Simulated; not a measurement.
Take C in the diamond structure (space group Fd-3m, No. 227; a = 3.572 Å) as the base.

(Cell as relaxed with PBE.)

Levels (PAW, earlier PAW set): PBE (420 eV, no SOC); r2SCAN (500 eV, scalar-relativistic without spin-orbit coupling).

Each level relaxes its own structure.

```
base                     PBE   r2SCAN
-------------------  -------  -------
volume per atom      5.70 Å³  5.64 Å³
lattice parameter a  3.572 Å  3.560 Å
band gap             4.13 eV  4.36 eV
```

It is then changed as follows: full substitution C → Au; the structure is relaxed again.

```json
[
 {"quantity": "volume per atom", "PBE": "29.25 Å³", "r2SCAN": "(withheld)"},
 {"quantity": "band gap", "PBE": "zero", "r2SCAN": "(withheld)"}
]
```

Problem. Predict the r2SCAN column.

Solution. 
- volume per atom, r2SCAN: 28.03 Å³
- band gap, r2SCAN: zero

PBE's volume per atom lies 1.22 Å³ above r2SCAN's (4.3 %); the two agree on the band gap. Neither level is exact; r2SCAN is the comparison here, not a measurement.

Whether these cells are dynamically stable was not tested. As relaxed here, Au is a hypothetical phase, not in the database extracts checked.
